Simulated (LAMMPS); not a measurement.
Symmetric tilt boundaries about [001] in Cu (fcc) at 0 K, each the lowest of many starting structures.

Model: classical force field (static), pair style eam/alloy, file Cu_mishin1.eam.alloy (LAMMPS).

| rotation (°) | energy | Σ | excess volume | plane |
|---|---|---|---|---|
| 10.4 | 0.655 J/m² | 61 | 0.11 Å | (11 1 0) |
| 11.4 | 0.686 J/m² | 101 | 0.12 Å | (10 1 0) |
| 12.7 | 0.719 J/m² | 41 | 0.13 Å | (910) |
| 14.3 | 0.757 J/m² | 65 | 0.15 Å | (810) |
| 15.2 | 0.779 J/m² | 229 | 0.16 Å | (15 2 0) |
| 16.3 | 0.796 J/m² | 25 | 0.17 Å | (710) |
| 18.9 | 0.838 J/m² | 37 | 0.19 Å | (610) |
| 20.6 | 0.865 J/m² | 125 | 0.21 Å | (11 2 0) |
| 24.2 | 0.903 J/m² | 205 | 0.24 Å | (14 3 0) |
| 25.1 | 0.910 J/m² | 85 | 0.24 Å | (920) |
| 26 | 0.918 J/m² | 89 | 0.25 Å | (13 3 0) |
| 28.1 | 0.915 J/m² | 17 | 0.27 Å | (410) |
| 30.5 | 0.939 J/m² | 65 | 0.28 Å | (11 3 0) |
| 31.9 | 0.939 J/m² | 53 | 0.29 Å | (720) |
| 36.9 | 0.905 J/m² | 5 | 0.32 Å | (310) |
| 39.3 | 0.956 J/m² | 221 | 0.31 Å | (14 5 0) |
| 41.1 | 0.972 J/m² | 73 | 0.30 Å | (830) |
| 43.6 | 0.983 J/m² | 29 | 0.29 Å | (520) |
| 45.2 | 0.991 J/m² | 169 | 0.30 Å | (12 5 0) |
| 46.4 | 0.988 J/m² | 29 | 0.32 Å | (730) |
| 47.9 | 0.991 J/m² | 97 | 0.32 Å | (940) |
| 48.9 | 0.988 J/m² | 73 | 0.32 Å | (11 5 0) |
| 49.6 | 0.987 J/m² | 205 | 0.31 Å | (13 6 0) |
| 53.1 | 0.951 J/m² | 5 | 0.32 Å | (210) |
| 56.6 | 0.935 J/m² | 109 | 0.29 Å | (13 7 0) |
| 57.2 | 0.929 J/m² | 157 | 0.29 Å | (11 6 0) |

Caution (row 14.3): the lowest energy was reached by under three starts, so a lower structure may have been missed.
